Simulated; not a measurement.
The slab is beta-cristobalite SiO2(111) with single silanols, 2x2 cell, lowest Si atoms H-capped and held; cell 10.3 x 10.3 Å at 60°; in-plane lattice constant set by hand; about 7 Å thick over the host's atoms, 24 atoms held. Level of theory: PBE-D3(BJ) (plane waves to 420 eV, PAW). Sampling: 1x1x1 k points. The slab states were run without spin polarisation. Slab thickness, cell and mesh are as stated and are not converged limits. Electronic energies at 0 K: ends relaxed, saddle points by climbing-image NEB or a search from the band's top, no zero-point energy. The ends were relaxed from one prepared geometry each.

Elementary step: TMG exchanges a ligand with a surface O-H group and alkane forms.

Top of the path, atoms near the reaction:

| atom | x (Å) | y (Å) | z (Å) |
|---|---|---|---|
| Si(12) | 7.403 | 4.538 | 7.640 |
| O(29) | 5.913 | 5.182 | 7.492 |
| O(36) | 7.510 | 3.166 | 6.757 |
| O(41) | 8.491 | 5.636 | 7.119 |
| O(50) | 7.673 | 4.213 | 9.207 |
| H(51) | 7.072 | 4.147 | 10.234 |
| Ga(a0) | 8.860 | 4.121 | 10.887 |
| C(a1) | 9.623 | 2.309 | 10.848 |
| H(a2) | 10.452 | 2.307 | 10.127 |
| H(a3) | 10.007 | 1.999 | 11.827 |
| H(a4) | 8.825 | 1.624 | 10.531 |
| C(a5) | 6.805 | 4.063 | 11.665 |
| H(a6) | 6.052 | 3.284 | 11.473 |
| H(a7) | 7.258 | 3.766 | 12.628 |
| H(a8) | 6.307 | 5.025 | 11.839 |
| C(a9) | 9.674 | 5.872 | 11.220 |
| H(a10) | 10.348 | 5.838 | 12.086 |
| H(a11) | 10.260 | 6.176 | 10.343 |
| H(a12) | 8.905 | 6.631 | 11.409 |

A partial Hessian moves only the atoms 50, 51, a0, a1, a5, a6, a7, a8; the rest stay at rest.

**Question.** What modes does it give at the top, and is this a first-order saddle within these atoms?

**Answer.** 1072i, 61, 99, 151, 196, 209, 238, 286, 360, 468, 546, 708, 820, 864, 1028, 1034, 1046, 1195, 1410, 1421, 1714, 2942, 3004, 3060 cm^-1. One clearly imaginary mode, so it is.

**Question.** At the start the same atoms give 92, 96, 114, 160, 176, 211, 245, 273, 323, 536, 643, 685, 711, 802, 969, 1024, 1042, 1184, 1414, 1415, 2958, 3035, 3041, 3700 cm^-1. What is the zero-point correction to the barrier, and the harmonic (Vineyard) prefactor?

**Answer.** Zero-point correction -0.12 eV, half the sum of the real modes at the top less that at the start, which turns the barrier of 0.68 eV into 0.56 eV. Prefactor about 9e+12 per second, the product of the start's frequencies over that of the top's real ones, within this small set of atoms; it goes with the uncorrected barrier, not with the corrected one.

Here TMG is trimethylgallium. The cristobalite slab is an idealised model of a hydroxylated silica surface, not a relaxed bulk phase.
